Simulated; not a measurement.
A run: WSi2 with a change (tensor shear ε_xz = +4.00 %); the program, PBE, PAW, cutoff 420 eV, spin-orbit coupling left out.

Input:

Input:
```yaml
crystal:
  lattice:
    - [-1.4572336928, 1.6145784247, 3.8690351594]
    - [1.7719231566, -1.6145784247, 3.9982014334]
    - [1.4572336928, 1.6145784247, -3.8690351594]
  atoms:
    - { symbol: W, position: [0, 0, 0] }
    - { symbol: Si, position: [0.3345793819, 0.3345793819, 0] }
    - { symbol: Si, position: [0.6654206181, 0.6654206181, 0] }
basis: { ecutwfc: 420, ecutrho_ratio: 4, xc_grid: 2, fft_grid_basis: typed }
kpoints: { mp_grid: { grid: [20, 20, 20] } }
hamiltonian:
  xc: pbe
  dispersion: none
  pseudopotentials: { kind: paw }
scf: { occupations: { method: fermi_dirac, width: 0.05 }, convergence: { dr2_threshold: 0.0000000003 } }
relax: { f_tol: 0.005, max_steps: 50 }
output: { forces: true, stress: true }
checkpoint: { write: state.ck, write_every: 1000 }
```

Output (explanatory and most iteration lines left out):

```
Relaxation: its limit of steps is 50 (relax.max_steps)
Pseudopotential: W, paw, valence charge 14
Pseudopotential: Si, paw, valence charge 4
Crystal: 3 atoms, lattice volume = 40.952 Å³
Basis set: ecut = 420 eV, 813 PW (Γ), exchange–correlation on 60×64×60 points (8 copies of the dense FFT grid, shifted against one another)
Bands: 15, of which v1, the nominal top of the filled ones, is band 11 counted from 1 (10 counted from 0)
Symmetry: 4 space group operations
Space group: C2/m (ITA 12), of the structure as read, at distance tolerance 3.4e-5 Å
k-points: 2112 of 8000
Functional: x = pbe(κ = 0.804, μ = 0.2195149727645171), c = pbe(β = 0.06672455060314922)
SCF iter   1: F=—  HF=-11657.298966 eV  |F-HF|=—  |Δ(HF+E_count)|=         —  Δρ=3.50e-3  dr2=2.36e-3  ethr=1.77e-3  ⟨swp⟩=5.4  Hψ=186882  notcnv=0
SCF iter   2: F=—  HF=-11657.299169 eV  |F-HF|=—  |Δ(HF+E_count)|=   2.03e-4  Δρ=1.98e-3  dr2=8.69e-4  ethr=1.07e-5  ⟨swp⟩=1.0  Hψ=48667  notcnv=0
SCF 1 converged in 7 iterations: F = -11657.299235 eV  dr2 = 1.84e-11
relax step   1: F+E_penalty+E_count = -11657.29923494 eV  Δ(F+E_penalty+E_count) = +0.000e0 eV  max|allowed force component| = 1.270e-1 eV/Å  Δτ_max = 0.0000 Å  (7 SCF iters, accepted)
Crystal: 3 atoms, lattice volume = 40.952 Å³
SCF iter   1: F=—  HF=-11657.300584 eV  |F-HF|=—  |Δ(HF+E_count)|=         —  Δρ=5.60e-4  dr2=2.15e-4  ethr=9.48e-7  ⟨swp⟩=2.0  Hψ=125177  notcnv=0
SCF iter   2: F=—  HF=-11657.300538 eV  |F-HF|=—  |Δ(HF+E_count)|=   4.60e-5  Δρ=3.24e-4  dr2=6.65e-5  ethr=9.48e-7  ⟨swp⟩=1.0  Hψ=31696  notcnv=0
SCF 2 converged in 6 iterations: F = -11657.300521 eV  dr2 = 1.77e-11
relax step   2: F+E_penalty+E_count = -11657.30052068 eV  Δ(F+E_penalty+E_count) = -1.286e-3 eV  max|allowed force component| = 4.229e-2 eV/Å  Δτ_max = 0.0072 Å  (6 SCF iters, accepted)
Crystal: 3 atoms, lattice volume = 40.952 Å³
SCF iter   1: F=—  HF=-11657.300702 eV  |F-HF|=—  |Δ(HF+E_count)|=         —  Δρ=2.92e-4  dr2=5.13e-5  ethr=3.12e-6  ⟨swp⟩=2.2  Hψ=88607  notcnv=0
SCF iter   2: F=—  HF=-11657.300694 eV  |F-HF|=—  |Δ(HF+E_count)|=   8.28e-6  Δρ=1.77e-4  dr2=1.86e-5  ethr=2.33e-7  ⟨swp⟩=1.0  Hψ=48576  notcnv=0
SCF 3 converged in 5 iterations: F = -11657.300687 eV  dr2 = 1.38e-10
relax step   3: F+E_penalty+E_count = -11657.30068740 eV  Δ(F+E_penalty+E_count) = -1.667e-4 eV  max|allowed force component| = 1.246e-3 eV/Å  Δτ_max = 0.0041 Å  (5 SCF iters, accepted)
SCF converged after 5 iterations
Free energy (F): -11657.300687 eV
Internal energy: -11657.297803 eV  (E = F + TS)
E sigma→0 (E₀):  -11657.299245 eV
Entropy (-TS):   -0.002884 eV (-0.961 meV/atom)
Fermi energy:    16.426621 eV
--- Forces (eV/Å), atoms counted from 1 ---
  atom   1  W      0.00000000     0.00000000     0.00000000
  atom   2  Si    -0.00018872    -0.00000000    -0.00124642
  atom   3  Si     0.00018872     0.00000000     0.00124642
--- Stress (GPa, compression-positive) ---
        1.638419       0.000000     -15.500827
        0.000000       1.339144       0.000000
      -15.500826       0.000000       1.472523
  P = ⅓ Tr σ = 1.4834 GPa (14.834 kbar)
--- Relaxed structure (3 steps of the walk, 3 accepted, 0 SCFs on fresh bases) ---
  atoms:
    - { symbol: W, position: [6.073459871343782e-21, -8.405280117226812e-20, -9.012626104361191e-20] }
    - { symbol: Si, position: [0.33439203818921925, 0.3378043634207375, 0.003412325231518208] }
    - { symbol: Si, position: [0.6656079618107805, 0.6621956365792624, -0.0034123252315181388] }
```

Without a gap, meshes like the base's 20×20×20 leave anisotropic stresses uncertain by several tenths of a GPa, and small strain energies with them. The cells carry an imposed strain or load. Whether these cells are dynamically stable was not tested. The final runs are not spin-polarised. The cell was made from WSi2 (space group I4/mmm, No. 139) by this change: tensor shear ε_xz = +4.00 %.
